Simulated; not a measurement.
# PbTiO3: response to strain

Consider PbTiO3 (space group P4mm, No. 99).

```
CELL_PARAMETERS angstrom
      3.86044     0.00000     0.00000
      0.00000     3.86044     0.00000
      0.00000     0.00000     4.26010
ATOMIC_POSITIONS crystal
  Ti 0.50000 0.50000 0.46587
  Pb 0.00000 0.00000 0.00599
  O  0.50000 0.50000 0.87936
  O  0.50000 0.00000 0.37739
  O  0.00000 0.50000 0.37739
```

Cartesian axes are those of the cell as printed.

Strains are applied to the cell and any free atomic positions relax; under biaxial strain the out-of-plane vector relaxes too.

Calculations: PBEsol, no spin-orbit coupling.

Candidates:
(a) strain tensor (xx, yy, zz, yz, xz, xy) = (−0.79, +1.81, −0.20, −0.76, +1.04, +0.48) %
(b) biaxial strain −0.18 %, plane normal [001], relaxed out of plane
(c) isotropic strain +0.15 %

For the base:

```
Property               Value
-------------------  -------
Smallest direct gap  2.36 eV
```

Question: Order them by smallest direct gap, highest first.

Answer: (b) biaxial strain −0.18 %, plane normal [001], relaxed out of plane (2.42 eV), (c) isotropic strain +0.15 % (2.37 eV), (a) strain tensor (xx, yy, zz, yz, xz, xy) = (−0.79, +1.81, −0.20, −0.76, +1.04, +0.48) % (2.34 eV)

Spin-orbit coupling, missing from the scalar runs, can matter with Pb. Whether these cells are dynamically stable was not tested. All final runs are without spin polarisation.
